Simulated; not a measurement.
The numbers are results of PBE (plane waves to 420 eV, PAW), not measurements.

Plane-averaged electrostatic potential energy along the normal, in eV from the Fermi level, for the (211) (indexed on the two-atom tetragonal cell) surface of TiAl in its 1x1 cell (cut with top plane Al + Ti, bottom plane Al + Ti), outermost plane spacing 1.21 Å in the ideal cut:

```json
[
 {"z (Å)": "3.76", "V (eV)": "3.91"},
 {"z (Å)": "4.04", "V (eV)": "3.91"},
 {"z (Å)": "4.33", "V (eV)": "3.91"},
 {"z (Å)": "4.62", "V (eV)": "3.91"},
 {"z (Å)": "4.91", "V (eV)": "3.90"},
 {"z (Å)": "5.20", "V (eV)": "3.89"},
 {"z (Å)": "5.49", "V (eV)": "3.87"},
 {"z (Å)": "5.78", "V (eV)": "3.83"},
 {"z (Å)": "6.07", "V (eV)": "3.75"},
 {"z (Å)": "6.36", "V (eV)": "3.59"},
 {"z (Å)": "6.64", "V (eV)": "3.30"},
 {"z (Å)": "6.93", "V (eV)": "2.74"},
 {"z (Å)": "7.22", "V (eV)": "1.71"},
 {"z (Å)": "7.51", "V (eV)": "-0.31"},
 {"z (Å)": "7.80", "V (eV)": "-2.65"},
 {"z (Å)": "8.09", "V (eV)": "-4.25"},
 {"z (Å)": "8.38", "V (eV)": "-5.51"},
 {"z (Å)": "8.67", "V (eV)": "-6.92"},
 {"z (Å)": "8.96", "V (eV)": "-6.96"},
 {"z (Å)": "9.24", "V (eV)": "-5.87"},
 {"z (Å)": "9.53", "V (eV)": "-5.51"},
 {"z (Å)": "9.82", "V (eV)": "-5.91"},
 {"z (Å)": "10.11", "V (eV)": "-5.91"},
 {"z (Å)": "10.40", "V (eV)": "-5.39"},
 {"z (Å)": "10.69", "V (eV)": "-5.42"},
 {"z (Å)": "10.98", "V (eV)": "-5.96"},
 {"z (Å)": "11.27", "V (eV)": "-6.26"},
 {"z (Å)": "11.56", "V (eV)": "-5.61"},
 {"z (Å)": "11.84", "V (eV)": "-5.47"},
 {"z (Å)": "12.13", "V (eV)": "-5.91"},
 {"z (Å)": "12.42", "V (eV)": "-6.39"},
 {"z (Å)": "12.71", "V (eV)": "-5.75"},
 {"z (Å)": "13.00", "V (eV)": "-5.45"},
 {"z (Å)": "13.29", "V (eV)": "-5.75"},
 {"z (Å)": "13.58", "V (eV)": "-6.39"},
 {"z (Å)": "13.87", "V (eV)": "-5.91"},
 {"z (Å)": "14.16", "V (eV)": "-5.47"},
 {"z (Å)": "14.44", "V (eV)": "-5.61"},
 {"z (Å)": "14.73", "V (eV)": "-6.26"},
 {"z (Å)": "15.02", "V (eV)": "-5.96"},
 {"z (Å)": "15.31", "V (eV)": "-5.42"},
 {"z (Å)": "15.60", "V (eV)": "-5.39"},
 {"z (Å)": "15.89", "V (eV)": "-5.91"},
 {"z (Å)": "16.18", "V (eV)": "-5.91"},
 {"z (Å)": "16.47", "V (eV)": "-5.51"},
 {"z (Å)": "16.76", "V (eV)": "-5.87"},
 {"z (Å)": "17.04", "V (eV)": "-6.96"},
 {"z (Å)": "17.33", "V (eV)": "-6.92"},
 {"z (Å)": "17.62", "V (eV)": "-5.51"},
 {"z (Å)": "17.91", "V (eV)": "-4.25"},
 {"z (Å)": "18.20", "V (eV)": "-2.65"},
 {"z (Å)": "18.49", "V (eV)": "-0.31"},
 {"z (Å)": "18.78", "V (eV)": "1.71"},
 {"z (Å)": "19.07", "V (eV)": "2.74"},
 {"z (Å)": "19.36", "V (eV)": "3.30"},
 {"z (Å)": "19.64", "V (eV)": "3.59"},
 {"z (Å)": "19.93", "V (eV)": "3.75"},
 {"z (Å)": "20.22", "V (eV)": "3.83"},
 {"z (Å)": "20.51", "V (eV)": "3.87"},
 {"z (Å)": "20.80", "V (eV)": "3.89"},
 {"z (Å)": "21.09", "V (eV)": "3.90"},
 {"z (Å)": "21.38", "V (eV)": "3.91"},
 {"z (Å)": "21.67", "V (eV)": "3.91"},
 {"z (Å)": "21.96", "V (eV)": "3.91"},
 {"z (Å)": "22.24", "V (eV)": "3.91"}
]
```

Slab: 18 atoms, Al9Ti9, 9.7 Å thick at the start (thin: gaps and levels are the slab's own); k 8x7x1, smearing 0.1 eV, dipole-corrected; all atoms relaxed; held to the start's symmetry, so lower structures may exist; no spin, no spin-orbit, no U.

The vacuum level lies 3.91 eV above the Fermi level over the top face and 3.91 eV above it under the bottom face.
